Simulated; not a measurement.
H on the 1x1 (0001) surface of hcp Ru, one in a 2x2 cell, energies for each (25.7 Å²). Energies are against ½ H2(g), without zero-point or thermal terms; each row is named by its start.

Computed with PBE (plane waves to 420 eV, PAW).

Set-up: 17 atoms, 6.3 Å thick at the start under the adsorbate (thin: gaps and levels are the slab's own); mesh 6x6x1; 0.1 eV smearing; dipole correction on; 8 atoms held, the rest relaxed; each run with such symmetry as its start has; no spin, no spin-orbit, no U, no dispersion correction.

A negative adsorption energy means that the adsorbate is more stable on the surface than in its reference. Heights count from the host atoms within 0.3 Å of the top one.

```json
[
 {"starting site": "top Ru", "E_ads (eV)": "-0.13", "height (Å)": "[?]", "nearest host atom (Å)": "Ru 1.64", "bonded to": "Ru", "Δ work function (eV)": "0.24", "lateral drift (Å)": "0.0"},
 {"starting site": "hollow Ru-Ru-Ru", "E_ads (eV)": "-0.64", "height (Å)": "1.05", "nearest host atom (Å)": "Ru 1.90", "bonded to": "3 Ru", "Δ work function (eV)": "0.01", "lateral drift (Å)": "0.0"},
 {"starting site": "hollow Ru-Ru-Ru over Ru at depth 2.1 Å", "E_ads (eV)": "[?]", "height (Å)": "[?]", "nearest host atom (Å)": "Ru 1.90", "bonded to": "3 Ru", "Δ work function (eV)": "[?]", "lateral drift (Å)": "0.0"},
 {"starting site": "bridge Ru-Ru (span 2.7 Å)", "E_ads (eV)": "-0.64", "height (Å)": "1.04", "nearest host atom (Å)": "Ru 1.90", "bonded to": "3 Ru", "Δ work function (eV)": "0.02", "lateral drift (Å)": "0.8"}
]
```

Complete the blanks.


- top Ru, height (Å): 1.66
- hollow Ru-Ru-Ru over Ru at depth 2.1 Å, E_ads (eV): -0.61
- hollow Ru-Ru-Ru over Ru at depth 2.1 Å, height (Å): 1.02
- hollow Ru-Ru-Ru over Ru at depth 2.1 Å, Δ work function (eV): 0.03
